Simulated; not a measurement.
# Worked example: self-consistent single point of Mg (P6_3/mmc, 2 atoms in the cell) in the unnamed code

Method: LDA (PW92), PAW files made with PBE (plane waves; the unnamed code).

The input file:

Unnamed-code input:
```yaml
# Mg
crystal:
  lattice:
    - [1.600185, -2.771602, 0.000000]
    - [1.600185, 2.771602, 0.000000]
    - [0.000000, 0.000000, 5.194370]
  atoms:
    - { symbol: Mg, position: [0.333333, 0.666667, 0.250000] }
    - { symbol: Mg, position: [0.666667, 0.333333, 0.750000] }
basis:
  ecutwfc: 420.0
kpoints:
  mp_grid: { grid: [12, 12, 7] }
hamiltonian:
  xc: lda
  pseudopotentials: { paw: { folder: ./paw }, kind: paw }
scf:
  occupations: { method: fermi_dirac, width: 0.1 }
output:
  forces: true
  eigenvalues: true
  stress: true
```

Log, with long lists cut:

```
WARN the atoms were moved onto the symmetric positions of the space group found under crystal.symmetry.tolerance 1.0e-5 (fractional …
WARN dft: RAYON_NUM_THREADS=1 ignored (pool sized by the plan → 1); use --threads N
Pseudopotentials: kind: paw
Pseudopotential: Mg, paw, valence charge 10
Crystal: 2 atoms, lattice volume = 46.075 Å³
Basis set: ecut = 420 eV, 917 PW (Γ)
Bands: 14, of which v1, the nominal top of the filled ones, is band 10 counted from 1 (9 counted from 0)
Symmetry: 24 space group operations
Space group: P63/mmc (ITA 194), of the structure as read, at distance tolerance 3.6e-5 Å
k-points: 76 of 1008
PAW frozen core: Mg, regenerated for the run's functional, and the local potential with it
Initial density: superposition of atomic densities (chi_scale 0.1, normalization cell)
Initial wavefunctions: pseudopotential atomic-orbital guess
Eigensolver: davidson
Functional: x = slater, c = lda
SCF iter   1: F=—  HF=-3803.247758 eV  |F-HF|=—  |Δ(HF+E_count)|=         —  Δρ=1.43e-2  dr2=1.09e-1  ethr=3.10e-3  ⟨swp⟩=5.2  Hψ=5597  notcnv=0
all-band conjugate gradients solve this SCF's bands
preconditioner: auto → none
SCF iter   2: F=—  HF=-3803.220138 eV  |F-HF|=—  |Δ(HF+E_count)|=   2.76e-2  Δρ=9.08e-3  dr2=5.10e-2  ethr=5.46e-4  ⟨swp⟩=2.0  Hψ=1885  notcnv=0
SCF iter   3: F=—  HF=-3803.200866 eV  |F-HF|=—  |Δ(HF+E_count)|=   1.93e-2  Δρ=9.02e-4  dr2=5.03e-4  ethr=2.55e-4  ⟨swp⟩=3.0  Hψ=1857  notcnv=0
SCF iter   4: F=—  HF=-3803.200844 eV  |F-HF|=—  |Δ(HF+E_count)|=   2.28e-5  Δρ=1.21e-4  dr2=1.73e-6  ethr=2.52e-6  ⟨swp⟩=3.0  Hψ=1857  notcnv=0
SCF iter   5: F=—  HF=-3803.200851 eV  |F-HF|=—  |Δ(HF+E_count)|=   7.65e-6  Δρ=3.12e-6  dr2=2.64e-9  ethr=5.00e-10  ⟨swp⟩=7.0  Hψ=5340  notcnv=0
SCF iter   6: F=-3803.200851 eV  HF=-3803.200851 eV  |F-HF|=0.00e0  |Δ(HF+E_count)|=   6.06e-9  Δρ=1.07e-7  dr2=2.50e-12  ethr=1.32e-11  ⟨swp⟩=1.3  Hψ=3289  notcnv=0
SCF 1 converged in 6 iterations: F = -3803.200851 eV  dr2 = 2.50e-12
SCF converged after 6 iterations
Free energy (F): -3803.200851 eV
Harris-Foulkes:  -3803.200851 eV  (|F-HF|=0.00e0)
Internal energy: -3803.172478 eV  (E = F + TS)
E sigma→0 (E₀):  -3803.186665 eV
Entropy (-TS):   -0.028373 eV (-14.186 meV/atom)
Fermi energy:    5.355713 eV
--- Per-component energies (eV) ---
  E_band       = -717.745591
  E_kinetic    = 138.966516
  E_local      = -3430.142154  (includes V_loc(G=0)·N_el)
  E_nonlocal   = 392.189469
  E_hartree    = 1168.948094
  E_xc         = -51.444126
  E_vxc        = -66.823796  (∫ρ·V_xc dr)
  E_paw        = -560.399189  (= ΣΔE_a)
  E_vpaw       = -89.831515  (= ΣTr[D̂ρ^β])
  E_aug_tail   = -0.000261  (compensation charges beyond the density's cutoff)
  E_ewald      = -1461.591787
  E_core_change = 0.300959  (= ΣΔE_core)
  E_smearing   = -0.028373  (= −TS)
  E_closure    = -0.000000  (closes the sum)
  Σ components = -3803.200851   (vs F -3803.200851, Δ=0.00e0)
--- Forces (eV/Å), atoms counted from 1 ---
  atom   1  Mg    -0.00000000     0.00000000     0.00000000
  atom   2  Mg     0.00000000    -0.00000000     0.00000000
  max |Σ_I F_I| component: 1.85e-17 eV/Å
--- Stress (GPa, compression-positive) ---
       -1.973965      -0.000000       0.000000
       -0.000000      -1.973965       0.000000
        0.000000       0.000000      -2.695596
  P = ⅓ Tr σ = -2.2145 GPa (-22.145 kbar)
  The stress holds the Pulay correction. Without it, at fixed plane waves, as pw.x and ABINIT print it: P = -2.2206 GPa
--- Band table (eV; the first three rows and the last of 76) ---
  k-point 0: bands = ["-69.9590", "-69.9559", "-37.4027", "-37.3733", "-37.3733", "-37.3701", "-37.3684", "-37.3684", "-1.5133", "3.7531", "4.1130", "16.2488", "16.2488", "16.2813"]
  k-point 1: bands = ["-69.9589", "-69.9561", "-37.4011", "-37.3731", "-37.3731", "-37.3718", "-37.3686", "-37.3686", "-1.3989", "2.5066", "5.5561", "15.9864", "16.3398", "16.3398"]
  k-point 2: bands = ["-69.9585", "-69.9565", "-37.3966", "-37.3763", "-37.3724", "-37.3724", "-37.3693", "-37.3693", "-1.0570", "1.2990", "7.3527", "13.7559", "16.5895", "16.5895"]
  k-point 75: bands = ["-69.9553", "-69.9553", "-37.3946", "-37.3946", "-37.3885", "-37.3864", "-37.3761", "-37.3761", "5.5255", "5.5255", "5.7569", "6.4911", "6.9760", "6.9760"]
```

The run converged in 6 iterations.

The starting cell has typed, rounded lattice constants, without a prior relaxation at this level. Its lattice was rescaled by up to half a per cent. The unnamed code's pressure includes its estimate of the finite-basis (Pulay) stress.
